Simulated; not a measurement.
**Hypothetical diamond Te, response to strain**

The parent structure is Te in the diamond structure (space group Fd-3m, No. 227; a hypothetical phase, not in the database extracts checked; relaxed with 0.1 eV smearing).

```
Te
1.0
    0.00000     3.59323     3.59323
    3.59323     0.00000     3.59323
    3.59323     3.59323     0.00000
Te
2
Direct
  0.25000   0.25000   0.25000
  0.00000   0.00000   0.00000
```

Cartesian axes are those of the cell as printed.

Strains are applied to the cell and any free atomic positions relax.

Levels (PAW): PBE (420 eV, spin-orbit coupling left out); PBEsol (420 eV, no spin-orbit coupling).

The base cell above is that of PBE; each level relaxes its own structures.

Notes on the quantities. energy relative to the base: free energy F.

```tsv
case	energy relative to the base, PBE	energy relative to the base, PBEsol
isotropic strain −1.44 %	+7.5 meV/atom	?
isotropic strain +0.56 %	+1.1 meV/atom	+1.2 meV/atom
isotropic strain +2.43 %	+19 meV/atom	+20 meV/atom
uniaxial strain ε_yy = +0.89 %	+0.2 meV/atom	+0.3 meV/atom
uniaxial strain ε_yy = +1.14 %	+0.4 meV/atom	?
```

**Question.** Complete the table.

**Answer.** 
- isotropic strain −1.44 %, energy relative to the base, PBEsol: +8.0 meV/atom
- uniaxial strain ε_yy = +1.14 %, energy relative to the base, PBEsol: +0.4 meV/atom

The two levels differ by at most about 1.7 meV/atom. They put the cases in the same order.

At equal strain, the uniaxial energy (other cell strains held at zero) is less than a ninth of the isotropic one. This puts C11 below the bulk modulus and so below C12: the cubic cell is held by symmetry and is unstable to a volume-conserving tetragonal strain. Phonons were not computed.
